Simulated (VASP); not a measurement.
Bulk modulus of insulating or semiconducting compounds of the antifluorite structure type: LDA against PBE

VASP (plane waves, PAW); cells keep the symmetry of their structure type. Static lattice, from a third-order Birch-Murnaghan fit over five volumes at each level.

Here x stands for PBE B0 and y for LDA B0.

```
solid  PBE B0 (GPa)  LDA B0 (GPa)  cut-off (eV)
-----  ------------  ------------  ------------
K2S            18.3             ?           520
Li2Se          33.7          38.4           520
Li2S           40.6          46.1           520
Mg2Sn          41.0          47.6           520
Mg2Ge          50.6          57.8           520
Mg2Si          54.8          60.4           520
Li2O           80.7          93.7           520
Be2C          201.3         215.9           520
```

Problem. Fit y against x with a straight line, and predict the withheld value at x = 18.3.

Solution. With u = x - 72, the rows have u = -38.30, -31.40, -31.00, -21.40, -17.20, 8.70, 129.30. Means: u -0.18571, y 79.99. About the means, the sum of products is 22165 and the sum of squares of u is 20962; the slope is their ratio. Least squares gives y = 80.18 + 1.05743·u. Residuals (row less fit): -1.28, -0.88, 0.20, 0.25, -1.59, 4.32, -1.01; standard error 2.22 (degrees of freedom: 5). The slope is 1.06 with a standard error of 0.015. At the withheld row, u = -53.70, so y = 80.18 + 1.05743 × (-53.70) = 23.40 GPa. The calculation gives 23.6 GPa, 0.20 GPa above the prediction (0.1 % of the range of y in the table). The row lies outside the fitted rows, so this is an extrapolation. From the scatter of the fitted rows alone, a prediction at this place has a standard error of 2.52 GPa, so the miss is 0.1 times that.

The rows are a random draw from the solids of this series computed here; series whose standard error about the line passes 12 to 30 % of the range of y, or with no trend, aren't shown in this form.
